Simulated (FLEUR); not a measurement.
```
CELL_PARAMETERS angstrom
      0.00000     2.75187     2.75187
      2.75187     0.00000     2.75187
      2.75187     2.75187     0.00000
ATOMIC_POSITIONS crystal
  Yb 0.00000 0.00000 0.00000
```

Level of theory: PBE, all-electron FLAPW (FLEUR), scalar-relativistic valence with spin-orbit coupling in second variation (FLEUR).

The set-up and first iterations of a FLEUR log for Yb (Fm-3m, 1 atom in the cell):

```
      Welcome to FLEUR        (www.flapw.de)
      MaX-Release 8.1          (www.max-centre.eu)

 ========== k-point set info ==========
 Selected k-point list: default-1
 k-point list type: mesh
 7 x 7 x 7
 Number of k points: 52

 ------------Calculation Setup---------------------------
           1           2           4          13          26          52
 Number of basis functions:          277
 Iteration:     1   Distance:      90.11716587 me/bohr^3
 Iteration:     2   Distance:      18.86980997 me/bohr^3
 Iteration:     3   Distance:      14.86484968 me/bohr^3
 Iteration:     4   Distance:      25.22417186 me/bohr^3
 Iteration:     5   Distance:       8.75398274 me/bohr^3
```

The run stops once the distance falls below 0.00001 me/bohr^3, or else after 60 iterations.

Task: How does the run end?

Result: The run ended unconverged after 60 iterations. The distance levels off at some 0.00002 me/bohr^3, just above the very tight threshold, while the total energy has long been steady to 0.01 eV. "Run finished successfully" only means that the program ended normally. The log goes on:

```
   [... 51 lines left out ...]
 Iteration:    57   Distance:       0.00002011 me/bohr^3
 Iteration:    58   Distance:       0.00002103 me/bohr^3
 Iteration:    59   Distance:       0.00003534 me/bohr^3
 Iteration:    60   Distance:       0.00002036 me/bohr^3
 Run finished successfully
 Stop message:
   all done

[file out, last iteration]
             iter=     60
[...]
          total density-effective poten   -2.4251589741E+04
          total charge density-energy d   -2.9462333654E+02
 Updated energy parameters for spin:           1
[...]
 fermi energy and band-weighting factors:
   [... 7 lines left out ...]

[...]
FERMIE:
          first approx. to ef    (T=0)  :   0.188221 htr   (energy of the highest occ. eigenvalue)
          number of occ. states  (T=0)  :       1248
          first approx. to seigv (T=0)  : -10.565385 htr
          sum of weights of occ. states :  24.000000
          sum of semicore charge        :   0.000000 e
FERHIS:  Fermi-Energy by histogram:
          bandgap                     :   0.001387 htr
          charge neutrality (T=0)     :   0.000000    (zero if the highest occ. eigenvalue is "entirely" occupied)
     EF_NEWTON:  Adjust Fermi-Energy by Newton-Method.
   [... lines left out ...]
 Direct bandgap for spin            1 :    1.2570430964452095E-002  Htr
 ---->    free energy=                    -14075.9507863733 htr
   [... lines left out ...]
 ***** TOTAL FORCES ON ATOMS *****
 TOTAL FORCE FOR ATOM TYPE=  1  X=  0.000   Y=  0.000   Z=  0.000
                       FX_TOT= 0.000000 FY_TOT= 0.000000 FZ_TOT= 0.000000
No new postions, force convergence required= 0.00001; max force distance= 0.00000
---->    distance of charge densities for spin  1                 it=   60:     0.000020 me/bohr**3
GENERALIZED ANDERSON MIXING: alpha=   0.05000 History-length=11
     ******* it= 60  is completed********
```

The starting cell comes from a database of computed structures (which also holds hypothetical and non-ambient phases and stackings), without a prior relaxation at this level. Its lattice was rescaled by a random factor within 2.5 % of one. Values depend on the basis (sphere radii, cutoffs, local orbitals), which need not be converged.

The run was DFT, PBE, all-electron FLAPW (FLEUR), scalar-relativistic valence with spin-orbit coupling in second variation. Main settings of its input:

```
setting                        value
--------------------  --------------
Kmax                      3.8 1/bohr
GmaxXC                   15.2 1/bohr
xcFunctional                     pbe
jspins                             1
l_soc                              T
mode                            hist
fermiSmearingEnergy   0.00367493 Htr
mesh (inpgen div1-3)           7 7 7
inpgen gamma flag              false
Gmax                     15.2 1/bohr
numbands                           0
maxIterBroyd                      25
```
